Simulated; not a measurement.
Take Al in the fcc (Cu type) structure (space group Fm-3m, No. 225; a = 3.994 Å; relaxed with 0.1 eV smearing) as the base. Axes: x, y, z lie along the cube axes.

Level of theory: r2SCAN (PAW, without spin-orbit coupling).

Before the change:

```
Item                            Result
-----------------------------  -------
Pressure                       0.0 GPa
Shortest interatomic distance  2.824 Å
```

One thing is altered: tensor shear ε_xy = +2.96 % (engineering shear γ = 0.0592); the strained cell is held fixed, and its single atom has no internal freedom to relax.

Q: Predict the new pressure.

A: The pressure (mean of the normal stresses, compression positive) goes from zero to 0.4 GPa.

Q: Predict the new energy relative to the base.

A: The energy goes up by 8.1 meV/atom.

Stability against distortions was not tested.
